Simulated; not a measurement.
Consider the following.

```yaml
crystal:
  lattice:
    - [0.00000, 2.27432, 2.27432]
    - [2.27432, 0.00000, 2.27432]
    - [2.27432, 2.27432, 0.00000]
  atoms:
    - { symbol: Zn, position: [0.00000, 0.00000, 0.00000] }
    - { symbol: O, position: [0.75000, 0.75000, 0.75000] }
```

Method: HSE06 with spin-orbit coupling, rigid bands (plane waves, PAW). Geometry: cell and atoms relaxed with PBEsol.

Problem. Predict the electron conductivity mass (n e² τ/σ) at 300 K, by direction if it differs.

Solution. 0.25 mₑ.

Problem. Predict the hole conductivity mass (n e² τ/σ) at 300 K, by direction if it differs.

Solution. 1.57 mₑ.

Problem. And the band gap?

Solution. 2.40 eV at this level.

Rigid bands, one relaxation time for all states, no polarons. Geometry: cell and atoms relaxed with PBEsol.

ZnO (F-43m) is not the form stable at room temperature and pressure; it is a metastable, high-pressure, high- or low-temperature or hypothetical form.
